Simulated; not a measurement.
Start of a relaxation of rock-salt TaC (1 1 0) on rock-salt PbTe (1 1 0) (film strained to the substrate, started from cuts of the bulks and a machine-learned relaxation; slabs Pb6Te6 and C12Ta12, stacked periodically without vacuum), prepared with a machine-learned potential:

```yaml
crystal:
  lattice:
    - [4.64655, 0.00000, 0.07891]
    - [4.64655, 6.57122, -0.06281]
    - [-0.73725, -3.28193, 24.15839]
  atoms:
    - { symbol: Pb, position: [0.85445, 0.01691, 0.14702] }
    - { symbol: Pb, position: [0.70090, 0.34701, 0.02272] }
    - { symbol: Pb, position: [0.68866, 0.16407, 0.33923] }
    - { symbol: Pb, position: [0.78460, 0.58877, 0.23758] }
    - { symbol: Pb, position: [0.19117, 0.32417, 0.55585] }
    - { symbol: Pb, position: [0.64595, 0.72478, 0.43030] }
    - { symbol: Te, position: [0.65597, 0.85953, 0.03811] }
    - { symbol: Te, position: [0.36320, 0.51124, 0.14541] }
    - { symbol: Te, position: [0.28593, 0.08638, 0.23780] }
    - { symbol: Te, position: [0.20111, 0.66219, 0.33911] }
    - { symbol: Te, position: [0.13555, 0.22249, 0.43121] }
    - { symbol: Te, position: [0.18059, 0.81207, 0.53979] }
    - { symbol: C, position: [0.39112, 0.12336, 0.63191] }
    - { symbol: C, position: [0.90204, 0.61219, 0.63222] }
    - { symbol: C, position: [0.61648, 0.40298, 0.69339] }
    - { symbol: C, position: [0.11575, 0.90343, 0.69356] }
    - { symbol: C, position: [0.83175, 0.69142, 0.75859] }
    - { symbol: C, position: [0.33288, 0.18999, 0.75840] }
    - { symbol: C, position: [0.05059, 0.97575, 0.81975] }
    - { symbol: C, position: [0.54928, 0.47748, 0.81992] }
    - { symbol: C, position: [0.26557, 0.26480, 0.88468] }
    - { symbol: C, position: [0.76543, 0.76459, 0.88474] }
    - { symbol: C, position: [0.48782, 0.54508, 0.94657] }
    - { symbol: C, position: [0.97616, 0.05682, 0.94627] }
    - { symbol: Ta, position: [0.61830, 0.90055, 0.68834] }
    - { symbol: Ta, position: [0.11704, 0.40286, 0.69344] }
    - { symbol: Ta, position: [0.89794, 0.11786, 0.63710] }
    - { symbol: Ta, position: [0.39294, 0.62335, 0.63749] }
    - { symbol: Ta, position: [0.05087, 0.47569, 0.81932] }
    - { symbol: Ta, position: [0.55194, 0.97494, 0.81813] }
    - { symbol: Ta, position: [0.33142, 0.69204, 0.76013] }
    - { symbol: Ta, position: [0.83224, 0.19147, 0.75902] }
    - { symbol: Ta, position: [0.48937, 0.04542, 0.94071] }
    - { symbol: Ta, position: [0.98382, 0.55035, 0.94117] }
    - { symbol: Ta, position: [0.76488, 0.26539, 0.88507] }
    - { symbol: Ta, position: [0.26226, 0.76766, 0.89009] }
```

These are PBE (plane waves to 420 eV, PAW) values and carry that method's errors. Spin–orbit coupling is left out; the runs are not spin-polarised. Its k-point mesh 8×5×1, Fermi–Dirac width 0.05 eV.

Held fixed: cell quantities a, b, gamma; free forces relaxed under 0.04 eV/Å.

**Question.** What does it relax into, and how much energy is released?

**Answer.** The energy falls by 1.005 eV, and the end has space group P1.

```yaml
crystal:
  lattice:
    - [4.64597, 0.00088, 0.10815]
    - [4.64822, 6.56873, -0.14552]
    - [-0.59907, -3.67515, 24.94468]
  atoms:
    - { symbol: Pb, position: [0.99883, 0.98762, 0.14850] }
    - { symbol: Pb, position: [0.61500, 0.37986, 0.01984] }
    - { symbol: Pb, position: [0.85003, 0.13530, 0.33960] }
    - { symbol: Pb, position: [0.92568, 0.55897, 0.23825] }
    - { symbol: Pb, position: [0.18850, 0.30352, 0.55818] }
    - { symbol: Pb, position: [0.78654, 0.69959, 0.42936] }
    - { symbol: Te, position: [0.59513, 0.89357, 0.03735] }
    - { symbol: Te, position: [0.48159, 0.50251, 0.15455] }
    - { symbol: Te, position: [0.42838, 0.05805, 0.23486] }
    - { symbol: Te, position: [0.34904, 0.63672, 0.34294] }
    - { symbol: Te, position: [0.29324, 0.19290, 0.42326] }
    - { symbol: Te, position: [0.19748, 0.78926, 0.54071] }
    - { symbol: C, position: [0.37826, 0.11065, 0.63608] }
    - { symbol: C, position: [0.87880, 0.60702, 0.63626] }
    - { symbol: C, position: [0.58995, 0.39919, 0.69343] }
    - { symbol: C, position: [0.09034, 0.89910, 0.69341] }
    - { symbol: C, position: [0.79418, 0.69559, 0.75838] }
    - { symbol: C, position: [0.29486, 0.19482, 0.75900] }
    - { symbol: C, position: [0.00253, 0.98762, 0.81968] }
    - { symbol: C, position: [0.50158, 0.48837, 0.81906] }
    - { symbol: C, position: [0.20595, 0.28390, 0.88464] }
    - { symbol: C, position: [0.70638, 0.78409, 0.88464] }
    - { symbol: C, position: [0.41714, 0.57247, 0.94200] }
    - { symbol: C, position: [0.91083, 0.07603, 0.94181] }
    - { symbol: Ta, position: [0.59130, 0.89794, 0.69133] }
    - { symbol: Ta, position: [0.08924, 0.40022, 0.69478] }
    - { symbol: Ta, position: [0.88610, 0.10291, 0.63625] }
    - { symbol: Ta, position: [0.37783, 0.61488, 0.63650] }
    - { symbol: Ta, position: [0.99845, 0.49138, 0.82172] }
    - { symbol: Ta, position: [0.50201, 0.98727, 0.82054] }
    - { symbol: Ta, position: [0.29330, 0.69598, 0.75750] }
    - { symbol: Ta, position: [0.79744, 0.19187, 0.75635] }
    - { symbol: Ta, position: [0.42587, 0.06816, 0.94155] }
    - { symbol: Ta, position: [0.91119, 0.58018, 0.94182] }
    - { symbol: Ta, position: [0.70779, 0.28267, 0.88328] }
    - { symbol: Ta, position: [0.20520, 0.78488, 0.88673] }
```
